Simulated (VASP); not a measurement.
**GaP: transverse stress against strain**

GaP (zinc blende, F-43m, 19.574 Å³/atom and stress up to 0.16 GPa in the relaxed cell, cube axes along x, y and z) under a strain ε along a cube axis (axis z), the other axes held. LDA in VASP (plane waves, PAW), 480 eV, 10×10×10 Γ-centred mesh, Gaussian smearing 0.05 eV; ions are relaxed, or left where forces stay under 0.02 eV/Å, within the symmetry of each cell. Stress is positive for a compressed cell.

Here s stands for strain and y for stress xx.

| strain (%) | stress xx (GPa) |
|---|---|
| -3.00 | ? |
| -1.50 | 1.19 |
| -1.00 | 0.83 |
| -0.50 | 0.49 |
| 0.00 | 0.16 |
| 0.50 | -0.16 |
| 1.00 | -0.46 |
| 1.50 | -0.75 |

Taking a straight line for y over the 7 complete rows: Means: s 0, y 0.186. About the means, the sum of products is -4.5250 and the sum of squares of s is 7.0000; the slope is their ratio. Least squares gives y = 0.186 - 0.6464·s. Residuals (row less fit): 0.034, -0.002, -0.019, -0.026, -0.023, 0.000, 0.034; standard error 0.028 (degrees of freedom: 5). The slope gives the elastic constant C12 = 65 ± 1 GPa (± standard error of the fit, which holds the terms cut off).

Estimate the missing y (s = -3.00); what did the run itself give?

y = 0.186 - 0.6464 × (-3.0) = 2.125 GPa. The calculation gives 2.34 GPa, 0.215 GPa above the prediction (7.0 % of the range of y in the table). The row lies outside the fitted rows, so this is an extrapolation. From the scatter of the fitted rows alone, a prediction at this place has a standard error of 0.043 GPa, so the miss is 5.0 times that.

A polynomial of degree 2 through the 12 other runs of the series gives 2.33 there, so most of the miss is curvature that the fit leaves out. Rows are the converged runs of the series near zero and its far end, less any whose ions stayed unrelaxed beside relaxed ones; series whose fitted rows scatter by over a few per cent of the range, as at a crossing or softening among them, aren't shown in this form. Most that stay on the fit to the last digits aren't either.
